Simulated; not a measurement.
**(LaScO3)4/(NaNbO3)1 cubic perovskite (001) superlattice on SrTiO3 (LaScO3 and NaNbO3 held in this type, which need not be the stable form; untilted, as the cell's symmetry holds it, where a distortion can lie lower)**

A (001) superlattice of 4 unit cells of LaScO3 and 1 of NaNbO3 (both in the cubic perovskite type), in-plane lattice that of SrTiO3; the cell holds La4O15Sc4Na1Nb1 (LaScO3 and NaNbO3 held in this type, which need not be the stable form; untilted, as the cell's symmetry holds it, where a distortion can lie lower).

Computed with PBE (plane waves to 420 eV, PAW). Spin–orbit coupling is left out; the runs are not spin-polarised. Its k-point mesh 9×9×2, Fermi–Dirac width 0.05 eV.

- period = 23.07 Å (relaxed into a strongly polar state: the LaScO3 layers are stretched along the normal, with Sc well off the oxygen planes, so the period is far longer than the bulk strains below would give)
- in-plane lattice vector = 3.936 Å
- strain of bulk LaScO3 held on this lattice, in plane and along the normal = -3.30 %, then +1.70 %
- strain of bulk NaNbO3 held on this lattice, in plane and along the normal = -1.00 %, then +0.36 %

```yaml
crystal:
  lattice:
    - [3.93647, 0.00000, 0.00000]
    - [0.00000, 3.93647, 0.00000]
    - [0.00000, 0.00000, 23.07086]
  atoms:
    - { symbol: La, position: [0.00000, 0.00000, 0.01237] }
    - { symbol: O, position: [0.50000, 0.50000, 0.98412] }
    - { symbol: Sc, position: [0.50000, 0.50000, 0.10056] }
    - { symbol: O, position: [0.50000, 0.00000, 0.07378] }
    - { symbol: O, position: [0.00000, 0.50000, 0.07378] }
    - { symbol: La, position: [0.00000, 0.00000, 0.22133] }
    - { symbol: O, position: [0.50000, 0.50000, 0.18606] }
    - { symbol: Sc, position: [0.50000, 0.50000, 0.30910] }
    - { symbol: O, position: [0.50000, 0.00000, 0.28244] }
    - { symbol: O, position: [0.00000, 0.50000, 0.28244] }
    - { symbol: La, position: [0.00000, 0.00000, 0.42975] }
    - { symbol: O, position: [0.50000, 0.50000, 0.39457] }
    - { symbol: Sc, position: [0.50000, 0.50000, 0.51752] }
    - { symbol: O, position: [0.50000, 0.00000, 0.49086] }
    - { symbol: O, position: [0.00000, 0.50000, 0.49086] }
    - { symbol: La, position: [0.00000, 0.00000, 0.63794] }
    - { symbol: O, position: [0.50000, 0.50000, 0.60297] }
    - { symbol: Sc, position: [0.50000, 0.50000, 0.72586] }
    - { symbol: O, position: [0.50000, 0.00000, 0.69893] }
    - { symbol: O, position: [0.00000, 0.50000, 0.69893] }
    - { symbol: Na, position: [0.00000, 0.00000, 0.82533] }
    - { symbol: O, position: [0.50000, 0.50000, 0.81181] }
    - { symbol: Nb, position: [0.50000, 0.50000, 0.90014] }
    - { symbol: O, position: [0.50000, 0.00000, 0.89934] }
    - { symbol: O, position: [0.00000, 0.50000, 0.89934] }
```
